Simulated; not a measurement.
System: SrSnO3 (I4/mcm, No. 140, 10 atoms in the cell; start mp-12867; a measured phase of this formula has another space group). Method: PBE (PAW).

Numerical settings: plane-wave cutoff 500 eV, 10×10×10 k mesh, Fermi–Dirac smearing 0.05 eV, scalar-relativistic PAW data made under PBE.

Cell (relaxed at this level):

```xyz
10
Lattice="-2.8671 2.8671 4.1682 2.8671 -2.8671 4.1682 2.8671 2.8671 -4.1682" Properties=species:S:1:pos:R:3 pbc="T T T"
Sr     0.0000     2.8671     2.0841
Sr     2.8671     0.0000     2.0841
Sn     0.0000     0.0000     0.0000
Sn     0.0000     0.0000     4.1682
O      1.7599    -1.1072     4.1682
O      1.1072     3.9742     0.0000
O      1.1072     1.7599     4.1682
O      1.7599     1.1072     0.0000
O      0.0000     0.0000     2.0841
O      0.0000     0.0000     6.2522
```

Task: Predict the band gap.

Result: 
- band gap = 1.59 eV (on the SCF k mesh)

Note: the relaxation could not lower the start's symmetry, so the cell can be a saddle point above a distorted one.

Spin–orbit coupling is not included.

It cost around 6 core-minutes (rough) of CPU time.

A start named mp-… is a Materials Project structure, which need not be a measured phase.
